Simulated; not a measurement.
## A computed series for In2Bi: response to strain

Take In$_{2}$Bi (space group P6_3/mmc, No. 194) as the base.

```xyz
6
Lattice="5.4518 0.0000 0.0000 -2.7259 4.7214 0.0000 0.0000 0.0000 6.4866" Properties=species:S:1:pos:R:3 pbc="T T T"
In     0.0000     0.0000     0.0000
In     0.0000     0.0000     3.2433
In     2.7259     1.5738     1.6217
In     0.0000     3.1476     4.8650
Bi     2.7259     1.5738     4.8650
Bi     0.0000     3.1476     1.6217
```

Cartesian axes are those of the cell as printed.

Strains are applied to the cell and any free atomic positions relax; under biaxial strain the out-of-plane vector relaxes too.

Computed with an electronic-structure code, PBEsol, PAW, cutoff 420 eV, no spin-orbit coupling.

Notes on the quantities. energy relative to the base: free energy F; pressure: mean of the normal stresses, compression positive.

```json
[
 {"case": "base", "volume per atom": "27.83 Å³", "energy relative to the base": "0 meV/atom", "pressure": "0.0 GPa"},
 {"case": "biaxial strain +2.12 %, plane normal [001], relaxed out of plane", "volume per atom": "28.65 Å³", "energy relative to the base": "–", "pressure": "-1.3 GPa"},
 {"case": "isotropic strain +4.10 %", "volume per atom": "31.39 Å³", "energy relative to the base": "+51 meV/atom", "pressure": "-4.1 GPa"},
 {"case": "uniaxial strain ε_xx = +0.80 %", "volume per atom": "28.05 Å³", "energy relative to the base": "___", "pressure": "___"},
 {"case": "uniaxial strain ε_zz = +0.30 %", "volume per atom": "27.91 Å³", "energy relative to the base": "+0.1 meV/atom", "pressure": "-0.1 GPa"}
]
```

Some entries are withheld; estimate them.


- uniaxial strain ε_xx = +0.80 %, energy relative to the base: +0.4 meV/atom
- uniaxial strain ε_xx = +0.80 %, pressure: -0.4 GPa

Without a gap, meshes like the base's 10×10×7 leave anisotropic stresses uncertain by several tenths of a GPa, and small strain energies with them. Stability against distortions was not tested.
